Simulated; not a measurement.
Reference: GeO2 (P4_2/mnm), PBEsol, rigid bands (plane waves, PAW, scalar-relativistic); axes and stresses refer to this cell.

```
CELL_PARAMETERS angstrom
      4.42795     0.00000     0.00000
      0.00000     4.42795     0.00000
      0.00000     0.00000     2.88421
ATOMIC_POSITIONS crystal
  Ge 0.50000 0.50000 0.50000
  Ge 0.00000 0.00000 0.00000
  O  0.69369 0.69369 0.00000
  O  0.30631 0.30631 0.00000
  O  0.80631 0.19369 0.50000
  O  0.19369 0.80631 0.50000
```

The hole conductivity mass is 1.36 mₑ, the electron conductivity mass comes out as 0.24 mₑ and the band gap comes out as 1.56 eV.

Problem. Change: functional PBE, cell relaxed with it. What happens to hole conductivity mass, electron conductivity mass, band gap?

Solution. hole conductivity mass grows to 1.44 mₑ; electron conductivity mass decreases to 0.22 mₑ; band gap drops to 1.23 eV.

Problem. Change: functional r2SCAN on the same cell. What happens to hole conductivity mass, electron conductivity mass, band gap?

Solution. hole conductivity mass moves little, to 1.40 mₑ; electron conductivity mass grows to 0.26 mₑ; band gap increases to 2.33 eV.

Masses are for dilute carriers at 300 K, harmonic means over directions unless an axis is named. Spin-orbit coupling is left out unless a row names it.
